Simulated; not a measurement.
Subject: the energy of the free Co3 sheet (cell A) over Co (hcp, P6₃/mmc). Reaction: 3 Co (hcp) → cell A. Negative: the products are lower in energy. The value is per atom of the right-hand side.

Cell A: a sheet of composition Co3, 3 atoms, hexagonal cell of 2.51 Å (5.4 Å²), symmetry P-6m2 within 0.02 Å, 3.9 Å thick under 16 Å of vacuum, in-plane vectors held at the given values, so it may be strained; planes from bottom to top: Co × 3; a model cell; spin state with PBE: parallel moments, net moment 5.1 μB a cell, k-point mesh 21×21×1.
```xyz
3
Lattice="2.5070 0.0000 0.0000 -1.2535 2.1711 0.0000 0.0000 0.0000 20.0700" Properties=species:S:1:pos:R:3 pbc="T T T"
Co     0.0000     0.0000     8.0618
Co     0.0000     1.4474    10.0350
Co     0.0000     0.0000    12.0082
```

Reference: Co (hcp, P6₃/mmc), 2 atoms in the cell; spin state with PBE: parallel moments, net moment 3.2 μB a cell, k-point mesh 30×30×16 on the run's own vectors. Conventional cell: a = b = 2.4934 Å, c = 4.0370 Å, α = β = 90.00°, γ = 120.00°.

Computed with an electronic-structure code (plane waves, PAW), its PAW set soft_1, cutoff 420 eV, 500 eV for r2SCAN. The structures are at rest with PBE, within the held lattices; other levels are single points on them. Neutral cells; Fermi-Dirac smearing of at most 0.10 eV in the solids, energies taken to zero width. The lattices are those relaxed with PBE or held as stated, so at other levels the solids can be strained, which adds to the spread. A dispersion term (D3(BJ), or D4 for r2SCAN) was computed beside these levels and is taken off wherever the name lacks it. No zero-point or thermal terms. No search over spin orders was made beyond those shown. The state moves with the level: Co (hcp) has a net moment of 3.5 μB with r2SCAN and 3.2 μB with PBE. Cell A has symmetry P-6m2 within 0.02 Å and got no random move, so less symmetric positions, which may lie lower, weren't tried.

What value does r2SCAN give?

525 meV/atom, for 3 Co (hcp) → cell A.

What do the other levels give, and how wide is the spread?


```json
[
 {"Functional": "PBE", "value (meV/atom)": "496", "less r2SCAN": "-29"}
]
```

The levels shown span 29 meV/atom, from PBE (496) to r2SCAN (525).

The program is a code for electronic structure.
